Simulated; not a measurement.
The parent structure is GeTe (space group R3m, No. 160; layered).

```xyz
2
Lattice="2.0935 1.2087 3.6868 -2.0935 1.2087 3.6868 0.0000 -2.4174 3.6868" Properties=species:S:1:pos:R:3 pbc="T T T"
Ge     0.0000     0.0000     2.5643
Te     0.0000     0.0000     8.4961
```

Cartesian axes are those of the cell as printed.

Method: r2SCAN (plane waves to 500 eV, PAW, spin-orbit coupling left out).

Before the change:

| Quantity | Result |
|---|---|
| Shortest interatomic distance | 281.5 pm |

It is then changed as follows: uniaxial stress, 2 GPa tension along x; all other stress components relax to zero.

### Question
Estimate the effect on the shortest interatomic distance, mean lateral Poisson ratio, energy relative to the base and secant Young's modulus along x.

### Answer
The shortest interatomic distance shrinks by 2.0 pm to 279.5 pm; the mean lateral Poisson ratio comes out as 0.30; the energy grows by 5.2 meV/atom; the secant Young's modulus along x comes out as 66 GPa.

Load acts through the strain it causes; cell and atoms are relaxed under it. Beyond what the load breaks, stability against distortions was not tested. No dispersion term is included, though the crystal is made of layers, chains or molecules, so its spacings can come out too wide.

The program is a quantum-chemistry and plane-wave code.
